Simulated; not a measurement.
The parent structure is Li$_{2}$S in the anti-fluorite structure (space group Fm-3m, No. 225; a = 5.7057 Å). Axes: x, y, z lie along the cube axes.

Method: PBE, without spin-orbit coupling.

Base values:

| Property | Result |
|---|---|
| Smallest direct gap | 4.25 eV |
| Electron mass | 0.64 mₑ along k, 0.34 mₑ across (at X) |
| Band gap | 3.39 eV |

Now apply this change: tensile biaxial strain of 2.50 % in the plane normal to [001], as in epitaxy on a mismatched substrate; the out-of-plane cell vector and the atoms relax.

Task: What happens to the energy relative to the base, smallest direct gap, electron mass and band gap?

Result: The energy grows by 5.5 meV/atom; the smallest direct gap shrinks by 0.27 eV (4.25 eV → 3.98 eV); the electron mass changes from 0.64 mₑ along k, 0.34 mₑ across (at X) to 0.61 mₑ along k, 0.36 mₑ across (at X); the band gap falls by 0.137 eV to 3.26 eV.

Masses are band curvatures over ±0.01 Å⁻¹ around the edge. Along k means along the line from Γ to the band edge. No phonon test of stability was made.
